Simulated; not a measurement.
Consider a 24-atom cell of Hf(Si,Ge)O4 started in the zircon structure, site fractions Si 0.500, Ge 0.500, short-range order -1.00 among the nearest mixed sites of the first mixed sublattice (0 is random, a negative value favours unlike neighbours), space group I-4m2 at the end, an ordered arrangement that its symmetry holds. Its start:

```xyz
24
Lattice="0.0000 0.0000 -6.1125 0.0000 6.6908 0.0000 6.6908 0.0000 0.0000" Properties=species:S:1:pos:R:3 pbc="T T T"
Hf     0.0000     0.0000     0.0000
Hf     3.3454     3.3454    -3.0563
Hf     0.0000     3.3454    -4.5844
Hf     3.3454     0.0000    -1.5281
Ge     3.3454     0.0000    -4.5844
Ge     0.0000     3.3454    -1.5281
Si     0.0000     0.0000    -3.0563
Si     3.3454     3.3454     0.0000
O      3.3454     2.1189    -1.0950
O      0.0000     5.4643    -4.1513
O      4.6131     0.0000    -5.7814
O      1.2677     3.3454    -2.7252
O      6.6908     1.2264    -4.1513
O      3.3454     4.5718    -1.0950
O      2.0777     0.0000    -5.7814
O      5.4231     3.3454    -2.7252
O      3.3454     1.2677    -3.3874
O      0.0000     4.6131    -0.3311
O      1.2264     0.0000    -1.9613
O      4.5718     3.3454    -5.0175
O      3.3454     5.4231    -3.3874
O      0.0000     2.0777    -0.3311
O      2.1189     3.3454    -5.0175
O      5.4643     0.0000    -1.9613
```

Methods: PBE (plane waves to 420 eV, PAW); PBE with spin-orbit coupling (plane waves to 420 eV, PAW); HSE06 (plane waves to 420 eV, PAW). Geometries and values that name no level are of the first. Values not marked SOC have no spin–orbit coupling; PBE gaps are too small against experiment. Its k-point mesh 4×4×4, Fermi–Dirac width 0.01 eV. HSE06 ran on meshes of its own (3×3×3); its edges and gaps are taken over the mesh and over extra points off it, mostly where PBE has its edges.

Q: Predict the alloy's volume, bond lengths and gap.

A: 
| Item | Result |
|---|---|
| volume per atom | 11.51 Å³ |
| Hf–O bonds (within 1.22 times the sum of covalent radii) | 2.215 Å on average, from 2.109 to 2.327 (32) |
| Ge–O bonds (within 1.22 times the sum of covalent radii) | 1.754 Å on average, from 1.754 to 1.754 (8) |
| O–Si bonds (within 1.22 times the sum of covalent radii) | 1.647 Å on average, from 1.647 to 1.647 (8) |
| PBE gap over the mesh and listed points off it | 4.67 eV |
| HSE06 gap (3×3×3 mesh) | 6.53 eV |
| PBE+SOC gap over the mesh and listed points off it | 4.67 eV |
